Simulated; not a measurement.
**Band gap of InSe (P6₃/mmc, No. 194, 8 atoms in the cell; start mp-20485; the layered β polytype) at several levels of theory**

No measured value is used here.

| level (code) | value (eV) | cell (Å³/atom) |
|---|---|---|
| LDA | 0.28 | 28.03 |
| PBE | 0.74 | 33.50 |
| PBEsol | 0.43 | 29.54 |
| PBE-D3(BJ) | 0.37 | 29.50 |
| PBE-D4 | 0.37 | 29.39 |

Computed values are for a static lattice. Spin–orbit coupling is included only where a level's name says +SOC; with heavier elements it mostly lowers gaps and can invert bands.  LDA, PBE, PBEsol, PBE-D3(BJ), PBE-D4: the gap is read on the k mesh or supercell of the run alone and can be too large. LDA, PBE, PBEsol, PBE-D3(BJ), PBE-D4: the relaxation could not lower the start's symmetry, so the cell can be a saddle point above a distorted one. Each level is taken at its own relaxed cell. The program's density-functional and Hartree–Fock values are scalar-relativistic unless marked +SOC, with PAW data made under PBE.

A start named mp-… is a Materials Project structure, which need not be a measured phase.

The program is a code for electronic structure.
